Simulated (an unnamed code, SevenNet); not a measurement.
For PbClF (P4/nmm, No. 129), the machine-learned potential SevenNet-l3i5 (trained on PBE and PBE+U data) gives:

| Quantity | Value |
|---|---|
| equilibrium lattice constant a | 4.160 Å |
| c axis length | 7.322 Å |

Task: What does PBEsol (unnamed code, plane waves, PAW) give for the same quantities?

Result: 
- lattice constant a: 4.067 Å (shrinks by 2.2 %)
- lattice parameter c: 7.199 Å (shrinks by 1.7 %)

Changes are worked out from the printed values.

Unless a cell is named, each level is at its own relaxed cell (SevenNet-l3i5 21.12, PBEsol 19.85 Å³/atom).

Levels without +SOC leave out spin–orbit coupling, which shifts energies and cells of such heavy elements.

The unnamed code's density-functional and Hartree–Fock values are scalar-relativistic unless marked +SOC, with PAW data made under PBE.
